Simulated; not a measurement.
Relaxation of the outer planes of the (211) surface of rock-salt ZrC in its 1x1 cell (cut with top plane C + Zr, bottom plane C + Zr), outermost plane spacing 0.96 Å in the ideal cut.

The numbers are results of PBE (plane waves to 420 eV, PAW), not measurements.

Set-up: 22 atoms, C11Zr11, 9.6 Å thick at the start (thin: gaps and levels are the slab's own); mesh 11x5x1; 0.1 eV smearing; dipole correction on; all atoms relaxed; held to the start's symmetry, so lower structures may exist; no spin, no spin-orbit, no U.

```json
[
 {"plane": "1", "atoms": "C + Zr", "bulk spacing to the next (Å)": "0.961", "relaxed spacing (Å)": "0.749", "change (%)": "-22.1", "rumpling (Å)": "0.06 (Zr outermost)"},
 {"plane": "2", "atoms": "C + Zr", "bulk spacing to the next (Å)": "0.961", "relaxed spacing (Å)": "0.910", "change (%)": "-5.3", "rumpling (Å)": "0.11 (C outermost)"}
]
```
